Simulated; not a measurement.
Cell and atoms of amorphous silicon carbide (Si$_{40}$C$_{24}$): The frame is taken from the quench, at a set temperature of 300 K (mean kinetic temperature of the stretch 459 K), run with the CHGNet potential and a short-range wall. The volume is set by the preparation, not predicted. It is a model cell: composition and starting density were chosen by hand, and all elements were melted together. Levels lie close to the Fermi energy in this frame, and no moments were tried. The stretch lasted under a few ps.

```yaml
crystal:
  lattice:
    - [9.21980, 0.00000, 0.00000]
    - [0.00000, 9.21980, 0.00000]
    - [0.00000, 0.00000, 9.21980]
  atoms:
    - { symbol: Si, position: [0.39499, 0.80229, 0.38184] }
    - { symbol: Si, position: [0.97931, 0.89145, 0.98160] }
    - { symbol: Si, position: [0.12128, 0.15084, 0.88956] }
    - { symbol: Si, position: [0.99870, 0.39462, 0.28610] }
    - { symbol: Si, position: [0.37133, 0.28222, 0.97796] }
    - { symbol: Si, position: [0.13578, 0.53957, 0.12960] }
    - { symbol: Si, position: [0.42744, 0.58353, 0.88305] }
    - { symbol: Si, position: [0.06779, 0.43517, 0.92280] }
    - { symbol: Si, position: [0.19782, 0.99923, 0.16607] }
    - { symbol: Si, position: [0.69472, 0.42132, 0.09694] }
    - { symbol: Si, position: [0.91020, 0.45780, 0.64521] }
    - { symbol: Si, position: [0.37530, 0.52375, 0.19048] }
    - { symbol: Si, position: [0.55464, 0.01557, 0.01980] }
    - { symbol: Si, position: [0.47291, 0.48199, 0.55675] }
    - { symbol: Si, position: [0.25118, 0.30327, 0.72620] }
    - { symbol: Si, position: [0.59182, 0.30803, 0.77934] }
    - { symbol: Si, position: [0.41872, 0.77951, 0.03627] }
    - { symbol: Si, position: [0.83493, 0.12770, 0.54065] }
    - { symbol: Si, position: [0.56494, 0.81084, 0.65149] }
    - { symbol: Si, position: [0.92483, 0.68325, 0.19464] }
    - { symbol: Si, position: [0.88315, 0.77442, 0.60742] }
    - { symbol: Si, position: [0.82164, 0.25229, 0.76473] }
    - { symbol: Si, position: [0.69611, 0.25391, 0.37528] }
    - { symbol: Si, position: [0.86330, 0.16943, 0.08411] }
    - { symbol: Si, position: [0.88176, 0.90698, 0.31390] }
    - { symbol: Si, position: [0.49184, 0.06284, 0.40705] }
    - { symbol: Si, position: [0.69055, 0.50991, 0.42749] }
    - { symbol: Si, position: [0.08963, 0.33064, 0.51665] }
    - { symbol: Si, position: [0.19475, 0.25357, 0.25572] }
    - { symbol: Si, position: [0.43116, 0.00660, 0.74367] }
    - { symbol: Si, position: [0.23942, 0.86524, 0.83638] }
    - { symbol: Si, position: [0.75529, 0.91991, 0.90016] }
    - { symbol: Si, position: [0.27327, 0.44010, 0.40422] }
    - { symbol: Si, position: [0.22443, 0.11179, 0.47744] }
    - { symbol: Si, position: [0.44834, 0.28487, 0.29598] }
    - { symbol: Si, position: [0.28272, 0.65567, 0.53742] }
    - { symbol: Si, position: [0.09722, 0.69591, 0.70049] }
    - { symbol: Si, position: [0.77057, 0.62312, 0.87465] }
    - { symbol: Si, position: [0.08831, 0.96427, 0.62160] }
    - { symbol: Si, position: [0.65277, 0.68017, 0.24296] }
    - { symbol: C, position: [0.21777, 0.82367, 0.04082] }
    - { symbol: C, position: [0.22594, 0.16553, 0.07590] }
    - { symbol: C, position: [0.96456, 0.56384, 0.80473] }
    - { symbol: C, position: [0.60266, 0.51407, 0.82079] }
    - { symbol: C, position: [0.08976, 0.73172, 0.07433] }
    - { symbol: C, position: [0.94354, 0.57638, 0.36510] }
    - { symbol: C, position: [0.41299, 0.14974, 0.56777] }
    - { symbol: C, position: [0.45358, 0.29492, 0.63406] }
    - { symbol: C, position: [0.30452, 0.98408, 0.33681] }
    - { symbol: C, position: [0.98192, 0.01393, 0.15637] }
    - { symbol: C, position: [0.85498, 0.60023, 0.50053] }
    - { symbol: C, position: [0.27094, 0.42972, 0.87813] }
    - { symbol: C, position: [0.74848, 0.79714, 0.75210] }
    - { symbol: C, position: [0.92613, 0.94832, 0.51374] }
    - { symbol: C, position: [0.75886, 0.60975, 0.08208] }
    - { symbol: C, position: [0.95032, 0.26385, 0.91940] }
    - { symbol: C, position: [0.51305, 0.62120, 0.70623] }
    - { symbol: C, position: [0.07825, 0.97585, 0.82256] }
    - { symbol: C, position: [0.49961, 0.37092, 0.11951] }
    - { symbol: C, position: [0.46217, 0.70267, 0.21030] }
    - { symbol: C, position: [0.68822, 0.85759, 0.33067] }
    - { symbol: C, position: [0.82092, 0.30836, 0.21377] }
    - { symbol: C, position: [0.49836, 0.15677, 0.87831] }
    - { symbol: C, position: [0.58193, 0.87747, 0.45072] }
```

These are PBE, scalar-relativistic without spin-orbit coupling (plane waves to 420 eV, PAW) values and carry that method's errors. Sampling: one k-point at (1/4, 1/4, 1/4); Fermi-Dirac width 0.05 eV; no spin polarisation. One k-point is coarse where levels lie close to the Fermi energy, as here: forces can move by some tenths of an eV/Å on a denser mesh.

Task: What static pressure (without the ions' kinetic part) does the frame have on this sampling and cutoff?

Result: 9.69 GPa

Task: Give the forces on the atoms.

Result: 
| atom | Fx | Fy | Fz |
|---|---|---|---|
| Si1 | 0.29 | 0.59 | -1.51 |
| Si2 | -0.04 | 0.01 | 1.22 |
| Si3 | -0.28 | 1.12 | 0.79 |
| Si4 | -2.66 | 1.23 | -0.04 |
| Si5 | 0.11 | -1.44 | 1.84 |
| Si6 | 0.59 | 0.27 | -0.62 |
| Si7 | -2.06 | -0.26 | -0.20 |
| Si8 | -0.96 | 0.64 | -0.33 |
| Si9 | -0.63 | -2.63 | -0.42 |
| Si10 | 0.31 | -0.83 | 0.14 |
| Si11 | 0.15 | -0.24 | -0.85 |
| Si12 | 0.24 | 0.84 | -0.19 |
| Si13 | 0.85 | -0.53 | 0.50 |
| Si14 | 1.23 | -0.01 | 0.00 |
| Si15 | 0.90 | -0.13 | -1.50 |
| Si16 | -0.21 | -0.06 | 0.51 |
| Si17 | -0.51 | 1.44 | 0.09 |
| Si18 | 0.91 | -0.08 | 0.89 |
| Si19 | 1.42 | 0.24 | 0.17 |
| Si20 | 0.42 | 0.36 | 0.79 |
| Si21 | -1.23 | 0.19 | -0.69 |
| Si22 | 0.93 | -0.67 | -0.67 |
| Si23 | 1.53 | 0.94 | -0.48 |
| Si24 | 1.02 | -1.47 | -1.24 |
| Si25 | 0.25 | 0.55 | -0.78 |
| Si26 | 0.48 | -0.94 | -1.03 |
| Si27 | -0.94 | -0.01 | -0.31 |
| Si28 | -1.35 | -1.16 | 2.26 |
| Si29 | -0.47 | -0.70 | -0.84 |
| Si30 | 0.06 | 1.02 | -0.27 |
| Si31 | 0.54 | -0.87 | -0.15 |
| Si32 | -0.63 | 1.85 | 1.17 |
| Si33 | 1.24 | 2.08 | -0.50 |
| Si34 | 0.83 | -0.46 | 0.16 |
| Si35 | 0.71 | 0.01 | 0.11 |
| Si36 | -1.30 | -0.36 | 0.29 |
| Si37 | 1.13 | -0.62 | 1.31 |
| Si38 | 0.48 | 0.01 | -0.01 |
| Si39 | 0.80 | 0.00 | 0.03 |
| Si40 | -0.17 | 0.60 | -0.22 |
| C41 | 0.42 | 1.21 | 1.62 |
| C42 | 1.23 | 2.15 | -2.64 |
| C43 | 0.25 | 0.28 | 0.70 |
| C44 | 0.67 | -0.40 | -0.41 |
| C45 | -0.19 | -0.50 | -0.41 |
| C46 | -0.29 | -0.70 | 0.17 |
| C47 | -0.25 | 0.16 | 1.04 |
| C48 | -1.32 | 0.14 | 0.05 |
| C49 | 0.50 | -1.72 | 0.42 |
| C50 | -0.26 | -0.13 | 0.66 |
| C51 | 1.20 | -0.34 | 0.51 |
| C52 | 1.08 | 0.92 | -0.23 |
| C53 | -0.64 | -1.13 | -0.98 |
| C54 | -1.46 | 0.18 | -1.65 |
| C55 | 1.05 | 1.50 | -0.44 |
| C56 | 1.32 | -0.47 | 0.40 |
| C57 | -1.47 | -1.03 | -0.84 |
| C58 | -1.56 | 0.50 | 0.38 |
| C59 | -0.88 | 0.74 | 0.03 |
| C60 | -1.21 | -0.41 | 1.31 |
| C61 | 0.13 | -0.32 | 0.02 |
| C62 | -0.99 | -0.24 | 0.70 |
| C63 | -1.00 | -1.10 | 0.34 |
| C64 | -0.31 | 0.18 | -0.22 |
(forces in eV/Å)
